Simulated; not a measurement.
Crystal: BaO (Fm-3m, rock salt, 2 atoms a cell, 21.7 Å³ an atom); planes in its conventional cell.

These are r2SCAN (plane waves, PAW) values and carry that method's errors.

κ is the decay constant, along the plane's normal, of the slowest-decaying evanescent state at each energy in the gap, over all sampled wavevectors in the plane. The gap is the functional's own. No spin-orbit coupling. Mid-gap values are interpolated on the energy grid.

```
plane  area of the cell (Å²)  mid-gap κ (1/Å)  largest κ in the gap (1/Å)
-----  ---------------------  ---------------  --------------------------
(111)                   13.5             0.36                        0.36
(001)                   15.6              [?]                         [?]
(110)                   22.0              [?]                         [?]
```

Task: The slowest decay depends on the direction. Supply the withheld values.

Result: 
- (001), mid-gap κ (1/Å): 0.27
- (001), largest κ in the gap (1/Å): 0.28
- (110), mid-gap κ (1/Å): 0.31
- (110), largest κ in the gap (1/Å): 0.32
